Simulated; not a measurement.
A bare Rh wire along [110], 35 atoms a period, stretched and compressed along its axis from its relaxed period of 2.672 Å, atoms relaxed at each length.

The numbers are results of PBE (plane waves to 420 eV, PAW), not measurements. Mesh 1×1×24. No spin polarisation, so a magnetic state wasn't tested. Isolated but for its images some 11 Å away. An idealised model, cut from the bulk lattice. It keeps the symmetry and period of its start, so it need not be a minimum against all distortions. Buckling under compression is shut out by symmetry and the short period. Energies are free energies at a Fermi–Dirac width of 0.05 eV, from the unstrained cell.

| strain (%) | energy (meV a period) | axial force (nN) |
|---|---|---|
| -3.0 | … | … |
| -1.5 | +140 | -11.55 |
| 0.0 | 0 | -0.01 |
| +1.5 | +123 | +9.55 |
| +3.0 | … | … |
| +6.0 | +1635 | +28.38 |

**Question.** Complete the blanks.

**Answer.** 
- +3.0, energy (meV a period): +464
- +3.0, axial force (nN): +17.41
- -3.0, energy (meV a period): +593
- -3.0, axial force (nN): -25.14
